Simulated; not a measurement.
Junctions of AlP and GaP (001), zinc blende type, 6/6 superlattices on the lattice of Si with an added in-plane strain; offsets are GaP less AlP, HSE06 edges on the PBE line-up. Strains without a usable line-up are left out.

Methods: PBE (plane waves to 420 eV, PAW); HSE06 (plane waves to 420 eV, PAW). Geometries and values that name no level are of the first. Scalar-relativistic, without spin–orbit coupling; PBE gaps are too small against experiment. HSE06 ran on meshes of its own (5×5×4); its edges and gaps are taken over the mesh and over extra points off it, mostly where PBE has its edges.

```
lattice  added strain (%)  valence offset (eV)
-------  ----------------  -------------------
Si                     -3                 0.57
Si                     -2                 0.56
Si                     -1                 0.55
Si                      0                 0.53
Si                      2                 0.52
Si                      3                 0.51
```

Q: Does y = a + b x describe these rows, with x the second column and y the third?

A: The values span 0.06 only, too little against their rounding to fit.
